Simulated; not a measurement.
We look at the formation energy of IrW (Pmma) from the elements. Reaction: Ir (fcc) + W (bcc) → IrW (Pmma). The sign is products less reactants. The value is per atom of the solid.

IrW (Pmma), 4 atoms in the cell; this is a structure built by hand that this text hasn't matched to a measured one; spin state with PBE: run without spin, k-point mesh 16×12×12 on the run's own vectors.
```yaml
crystal:
  lattice:
    - [0.00000, -2.78346, 0.00000]
    - [-4.48358, 0.00000, 0.00000]
    - [0.00000, 0.00000, -4.85640]
  atoms:
    - { symbol: Ir, position: [0.00000, 0.75000, 0.17665] }
    - { symbol: Ir, position: [0.00000, 0.25000, 0.82335] }
    - { symbol: W, position: [0.50000, 0.75000, 0.67247] }
    - { symbol: W, position: [0.50000, 0.25000, 0.32753] }
```

Ir (fcc, Fm-3m), 1 atom in the cell; spin state with PBE: run without spin, k-point mesh 26×26×26 on the run's own vectors. Conventional cell: a = b = c = 3.8716 Å, α = β = γ = 90.00°.

W (bcc, Im-3m), 1 atom in the cell; spin state with PBE: run without spin, k-point mesh 26×26×26 on the run's own vectors. Conventional cell: a = 3.1837 Å, b = 3.1837 Å, c = 3.1837 Å, α = 90.00°, β = 90.00°, γ = 90.00°.

All numbers come from an electronic-structure code, plane waves with PAW, the program's default PAW set, cutoff 420 eV. The structures are at rest with PBE. Neutral cells; Fermi-Dirac smearing of at most 0.10 eV in the solids, energies taken to zero width. A dispersion term (D3(BJ), or D4 for r2SCAN) was computed beside these levels and is taken off wherever the name lacks it. Static lattices, no vibrational contributions. Spin-orbit coupling is left out.

### Question
What is the computed value (PBE)?

### Answer
-0.30 eV/atom, for Ir (fcc) + W (bcc) → IrW (Pmma).
